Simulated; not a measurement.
## LiNbO3, response to strain

Take LiNbO$_{3}$ (space group R3c, No. 161) as the base.

```xyz
10
Lattice="2.5673 1.4822 4.6080 -2.5673 1.4822 4.6080 0.0000 -2.9645 4.6080" Properties=species:S:1:pos:R:3 pbc="T T T"
Li     0.0000     0.0000     3.8815
Li     0.0000     0.0000    10.7936
Nb     0.0000     0.0000    13.8019
Nb     0.0000     0.0000     6.8898
O     -0.6435    -1.4348     5.4740
O      1.5643     0.1601     5.4740
O     -0.9208     1.2747     5.4740
O     -1.6465    -0.2076     7.7780
O      0.6435     1.5297     7.7780
O      1.0030    -1.3222     7.7780
```

Cartesian axes are those of the cell as printed.

Strains are applied to the cell and any free atomic positions relax.

The values are results of Kohn–Sham DFT with the PBEsol functional, run with PAW and 420 eV plane waves, without spin-orbit coupling, not measurements.

Notes on the quantities. band gap: an upper bound: an edge found on the path is not a true extremum; the base alone.

```
variant                         band gap  shortest interatomic distance
------------------------------  --------  -----------------------------
base                             3.51 eV                        1.882 Å
uniaxial strain ε_xx = +0.75 %   3.48 eV                        1.880 Å
uniaxial strain ε_xx = +1.50 %   3.44 eV                            [?]
uniaxial strain ε_xx = +2.25 %   3.41 eV                        1.876 Å
uniaxial strain ε_xx = +3.00 %   3.38 eV                            [?]
```

What belongs in the blanks?


- uniaxial strain ε_xx = +1.50 %, shortest interatomic distance: 1.878 Å
- uniaxial strain ε_xx = +3.00 %, shortest interatomic distance: 1.874 Å

Stability against distortions was not tested.
